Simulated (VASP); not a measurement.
CaF2: band gap against strain

CaF2 (fluorite, Fm-3m, 12.673 Å³/atom and stress up to 0.19 GPa in the relaxed cell, cube axes along x, y and z) under a strain ε along a cube axis (axis z), the other axes held. LDA in VASP (plane waves, PAW), 600 eV, 10×10×10 Γ-centred mesh, Gaussian smearing 0.05 eV; ions are relaxed, or left where forces stay under 0.02 eV/Å, within the symmetry of each cell. Against the start cell, which lies near the measured one, the relaxed cell differs by -6.6 % in volume; the values below rest on it. Gaps are the smallest on the run's k-mesh, which can miss an edge that lies off it, without spin-orbit coupling; in all rows the valence edge lies at about 1.2 Å⁻¹ from Γ and the conduction edge at Γ.

Here s stands for strain and Eg for gap.

```csv
strain (%),gap (eV)
0.00,7.32
0.50,7.28
1.00,7.23
1.50,7.19
3.00,?
```

**Question.** Fit Eg against s with a straight line, and predict the withheld value at s = 3.00.

**Answer.** Means: s 0.75000, Eg 7.255. About the means, the sum of products is -0.11000 and the sum of squares of s is 1.2500; the slope is their ratio. Least squares gives Eg = 7.321 - 0.0880·s. Residuals (row less fit): -0.001, 0.003, -0.003, 0.001; standard error 0.003 (degrees of freedom: 2). Over these rows the gap moves by -8.8 ± 0.3 eV per unit strain. At the withheld row, Eg = 7.321 - 0.0880 × 3.0 = 7.057 eV. The calculation gives 7.06 eV, which the fit meets to the printed digits. The row lies outside the fitted rows, so this is an extrapolation. The scatter of the fitted rows lies at the last printed digit.

Rows are the converged runs of the series near zero and its far end, less any whose ions stayed unrelaxed beside relaxed ones; series whose fitted rows scatter by over a few per cent of the range, as at a crossing or softening among them, aren't shown in this form. Most that stay on the fit to the last digits aren't either.
